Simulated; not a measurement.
Consider CsPbBr₃ in the cubic perovskite structure (space group Pm-3m, No. 221; a = 5.872 Å).

Levels (PAW): PBEsol (420 eV, no SOC); r2SCAN (500 eV, spin-orbit coupling left out); HSE06 (420 eV, no spin-orbit coupling).

One geometry, relaxed with PBEsol, under each level:

| level | band gap | lowest conduction level above the VBM at special points | pressure |
|---|---|---|---|
| PBEsol | 1.43 eV | R 1.43 eV; M 2.00 eV; X 2.50 eV; Γ 2.88 eV | 0.00 GPa |
| r2SCAN | 1.89 eV | R 1.89 eV; M 2.44 eV; X 2.93 eV; Γ 3.46 eV | 0.76 GPa |
| HSE06 | 2.11 eV | R 2.11 eV; M 2.68 eV; X 3.20 eV; Γ 3.65 eV | – |

Single points use the geometry relaxed with PBEsol. Their cutoffs differ, which shifts pressures a little. HSE06 gaps are upper bounds (no full band path). With Pb present, leaving out spin-orbit coupling can change the band edges. Whether these cells are dynamically stable was not tested. Many cubic perovskites are stable only at high temperature; tilts and polar distortions were not tested. This is not the structure that CsPbBr3 has at room temperature and ambient pressure.
